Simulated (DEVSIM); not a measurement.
Structure: Au/ZrO2/n-Ge capacitor, at 300 K.

```tsv
layer (left to right)	material	thickness (nm)	Nd (cm⁻³)
1	ZrO2	28.0	-
2	Ge	17000	1.2e15
```

Metal gate on the left, work function 5.1 eV. Fixed charge at the semiconductor interface -1.7e11 cm⁻² (in units of +e); interface traps 2e10 cm⁻² eV⁻¹, uniform in energy, neutral level at 0.7 of the gap above the valence band.

Constants are typed, rounded textbook-type inputs, not results; the design itself was drawn at random and stands for no fabricated device. Values at 300 K; Nc and Nv go as T^1.5, mobilities as T to minus their exponent, the gap by Varshni's rule with the affinity fixed.

| parameter | ZrO2 | Ge |
|---|---|---|
| gap (eV) | 5.7 | 0.664 |
| affinity (eV) | 2.6 | 4 |
| permittivity | 25 | 16 |
| Nc (cm⁻³) | - | 1.04e19 |
| Nv (cm⁻³) | - | 6e18 |
| Varshni α (eV/K) | - | 0.000477 |
| Varshni β (K) | - | 235 |

DEVSIM, 1D Poisson equation in equilibrium, Boltzmann statistics, complete ionisation; no quantum confinement or tunnelling. Metal contacts follow the ideal Schottky-Mott rule: no Fermi-level pinning, no interface dipoles.

Base results: threshold voltage (band bending 2φF) (V) 0.68; flat-band voltage (V) 0.90; minimum of the low-frequency capacitance (μF/cm²) 0.0379; capacitance of the dielectric stack (μF/cm²) 0.791.

Problem. What follows from this one change: interface trap density 2e+10 → 3e+11 cm^-2 eV^-1?

Solution. threshold voltage (band bending 2φF) 0.68 → 0.66 V; flat-band voltage little changed (0.90 V); minimum of the low-frequency capacitance 0.0379 → 0.0770 μF/cm²; capacitance of the dielectric stack little changed (0.791 μF/cm²).

Problem. What follows from this one change: temperature 300 → 450 K?

Solution. threshold voltage (band bending 2φF) 0.68 → 0.82 V; flat-band voltage 0.90 → 0.83 V; minimum of the low-frequency capacitance 0.0379 → 0.203 μF/cm²; capacitance of the dielectric stack little changed (0.791 μF/cm²).

Problem. What follows from this one change: ZrO2 thickness 0.028 → 0.024 μm?

Solution. threshold voltage (band bending 2φF) little changed (0.67 V); flat-band voltage little changed (0.90 V); minimum of the low-frequency capacitance little changed (0.0384 μF/cm²); capacitance of the dielectric stack 0.791 → 0.922 μF/cm².
